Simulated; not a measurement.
CdTe under load (space group F-43m), PBE with spin-orbit coupling, rigid bands. Condition of this run: hydrostatic pressure of 0.5 GPa (compression positive) (the target of the relaxation). Band gap 0.53 eV, N_c = 3.77e17 cm⁻³ and N_v = 1.79e19 cm⁻³ at 300 K, conductivity masses of 0.0667 mₑ (electrons) and 0.535 mₑ (holes). Take k_BT = 0.02585 eV.

**Question.** What thermal injection velocity √(2k_BT/πm) limits a ballistic channel?

**Answer.** 2.08e7 cm/s for electrons and 7.36e6 cm/s for holes, a ratio of √(m_h/m_e) = 2.83, for dilute carriers.

**Question.** What built-in voltage has an abrupt junction with N_A = 1e17 and N_D = 1e17 cm⁻³, all dopants ionised?

**Answer.** V_bi = E_g/e − (k_BT/e) ln(N_c N_v/(N_A N_D)) = 0.53 − 0.02585 × 6.51 = 0.36 V, for the computed gap.

**Question.** Find the intrinsic carrier density and the intrinsic Fermi level.

**Answer.** n_i = √(N_c N_v) exp(−E_g/2k_BT) = 2.60e18 × exp(−10.25) = 9.2e13 cm⁻³. The level lies (k_BT/2) ln(N_v/N_c) = 50 meV from mid-gap (positive towards the conduction band). Each 0.1 eV added to the gap lowers n_i by a factor of 6.9.

Rigid bands with the computed gap; masses take one relaxation time for all states. Geometry: cell and atoms relaxed with PBEsol.
